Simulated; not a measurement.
A computed series for ZnS: response to strain

The reference is ZnS in the zinc blende structure (space group F-43m, No. 216; a = 5.357 Å). Axes: x, y, z lie along the cube axes.

Strains are applied to the cell along z, with the other cell strains held at zero, and any free atomic positions relax.

Calculations: PBEsol (plane waves to 420 eV, PAW, spin-orbit coupling left out).

Notes on the quantities. energy relative to the base: free energy F.

```json
[
 {"uniaxial strain ε_zz (%)": "0", "energy relative to the base (meV/atom)": "0.0"},
 {"uniaxial strain ε_zz (%)": "0.5", "energy relative to the base (meV/atom)": "?"},
 {"uniaxial strain ε_zz (%)": "1", "energy relative to the base (meV/atom)": "0.6"},
 {"uniaxial strain ε_zz (%)": "1.5", "energy relative to the base (meV/atom)": "1.4"},
 {"uniaxial strain ε_zz (%)": "2", "energy relative to the base (meV/atom)": "2.5"},
 {"uniaxial strain ε_zz (%)": "2.5", "energy relative to the base (meV/atom)": "4.0"},
 {"uniaxial strain ε_zz (%)": "3", "energy relative to the base (meV/atom)": "5.7"}
]
```

Problem. Fit ΔE = Aε² + Bε³ (ε in %) to the rows shown and predict the withheld row.

Solution. Least squares on the printed values gives A = 0.617 and B = 0.0062 meV/atom (largest residual 0.0 meV/atom); this predicts 0.2 meV/atom, and the run gives 0.2 meV/atom, in agreement. The cubic term is too small to be resolved from energies rounded to 0.1 meV/atom, so neither the size nor the sign of B should be read as a property of ZnS.

Stability against distortions was not tested.

The program is a quantum-chemistry and plane-wave code.
